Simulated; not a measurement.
Take CsPbBr₃ in the cubic perovskite structure (space group Pm-3m, No. 221; a = 6.003 Å) as the base. Axes: x, y, z lie along the cube axes.

The values are results of PBE, no spin-orbit coupling, not measurements.

Strains are applied to the cell and any free atomic positions relax; under biaxial strain the out-of-plane vector relaxes too.

One change was made to it. Results:

```json
[
 {"quantity": "energy relative to the base (free energy F)", "base": "0 meV/atom", "after": "+8.0 meV/atom"},
 {"quantity": "electron mass", "base": "–", "after": "0.090 mₑ out of plane, 0.75 mₑ in plane (at R)"}
]
```

Which change produced these results?
A) biaxial strain −1.20 %, plane normal [001], relaxed out of plane
B) biaxial strain −1.80 %, plane normal [001], relaxed out of plane
C) biaxial strain −2.40 %, plane normal [001], relaxed out of plane

C, biaxial strain −2.40 %, plane normal [001], relaxed out of plane. For comparison, the energy relative to the base in the other runs: biaxial strain −1.20 %, plane normal [001], relaxed out of plane gives +1.9 meV/atom; biaxial strain −1.80 %, plane normal [001], relaxed out of plane gives +4.4 meV/atom.

With Pb present, leaving out spin-orbit coupling can change the band edges. The levels and masses belong to the bands next to the band gap. Masses are band curvatures over ±0.01 Å⁻¹ around the edge. No phonon test of stability was made. Many cubic perovskites are stable only at high temperature; tilts and polar distortions were not tested. This is not the structure that CsPbBr3 has at room temperature and ambient pressure.
